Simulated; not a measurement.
**By hand: formation energy of SnMo2C (P6₃/mmc) from the elements**

This concerns the formation energy of SnMo2C (P6₃/mmc) from the elements. Reaction: C (graphite) + Sn (white tin) + 2 Mo (bcc) → SnMo2C (P6₃/mmc). Negative: the products are lower in energy. The value is per atom of the solid.

SnMo2C (P6₃/mmc), 8 atoms in the cell; this is a structure built by hand that this text hasn't matched to a measured one; spin state with PBE: run without spin. Conventional cell: a = 3.1575 Å, b = 3.1575 Å, c = 13.4069 Å, α = 90.00°, β = 90.00°, γ = 120.00°.

Method: PAW, neutral cells at 0 K with nuclei at rest, on structures from PBE+D3(BJ). The program runs with its default PAW set. Other levels take these structures. The lattices are those relaxed with PBE+D3(BJ), so at other levels the solids can be strained. A dispersion term (D3(BJ), or D4 for r2SCAN) was computed beside these levels and is taken off wherever the name lacks it. Spin-orbit coupling is left out.

Total energies of the cells in eV, at zero smearing width. They compare only within one column; the weights balance every element.

```
cell              atoms  weight        r2SCAN
----------------  -----  ------  ------------
SnMo2C (P6₃/mmc)      8      +2  -32450.72455
C (graphite)          4      −1   -1006.66207
Sn (white tin)        2      −2  -12077.02965
Mo (bcc)              1      −8   -4967.59293
```

r2SCAN: 2 × (-32450.72455) − (-1006.66207) − 2 × (-12077.02965) − 8 × (-4967.59293) = 0.016 eV; dividing by 16 atoms gives 0.00 eV/atom.

What follows from the r2SCAN value: SnMo2C and the elements come out level in energy. A difference this small is within what the k-meshes, the cutoff and the PBE+D3(BJ) lattices can shift, so its sign doesn't tell which side is lower.
